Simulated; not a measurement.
Starting structure for F on the 1x1 (101) (indexed on the two-atom tetragonal cell) surface of TiAl (cut with top plane Al + Ti), one in a 2x1 cell, started at the site 'bridge Ti-Ti (span 2.8 Å)'.

```
CELL_PARAMETERS angstrom
      5.65099     0.00000     0.00000
      0.00000     4.95231     0.00000
      0.00000     0.00000    26.00000
ATOMIC_POSITIONS crystal
  Al 0.00000 0.66085 0.36361
  Al 0.50000 0.66085 0.36361
  Ti 0.25000 0.16285 0.36891
  Ti 0.75000 0.16285 0.36891
  Al 0.00000 0.34787 0.45491
  Al 0.50000 0.34787 0.45491
  Ti 0.25000 0.84801 0.45596
  Ti 0.75000 0.84801 0.45596
  Al 0.00000 0.02454 0.54509
  Al 0.50000 0.02454 0.54509
  Ti 0.25000 0.52440 0.54404
  Ti 0.75000 0.52440 0.54404
  Al 0.00000 0.71156 0.63639
  Al 0.50000 0.71156 0.63639
  Ti 0.25000 0.20957 0.63109
  Ti 0.75000 0.20957 0.63109
  F  0.00000 0.20957 0.69716
```

Method: PBE (plane waves to 420 eV, PAW).

Model: 17-atom slab, 7.1 Å thick at the start under the adsorbate (thin: gaps and levels are the slab's own), 5x6x1 mesh, Fermi-Dirac 0.1 eV, dipole correction, 8 atoms held, the rest relaxed; symmetry of the start imposed; no spin, no spin-orbit, no U, no dispersion correction. Held atoms (counted from 1): 1, 2, 3, 4, 5, 6, 7, 8.

Q: Which atoms move most when this structure relaxes, how far, and what energy is gained?

A: the energy falls by 0.60 eV. At the end it is bonded to Al + 2 Ti. In PBE it is, or lies within 0.03 eV of, the lowest of the starts that converged. Moves over a fifth of the largest (Å, atoms counted from 1):

```csv
atom,Δx,Δy,Δz
F17,0.00,0.87,-0.41
```

Path of the relaxation:

```
step  E − E_final (eV)  largest force component (eV/Å)
----  ----------------  ------------------------------
1                0.601                           1.758
2                0.176                           1.030
3                0.095                           0.575
4                0.063                           0.180
6                0.031                           0.126
7                0.005                           0.091
9                0.005                           0.090
11               0.000                           0.019
```
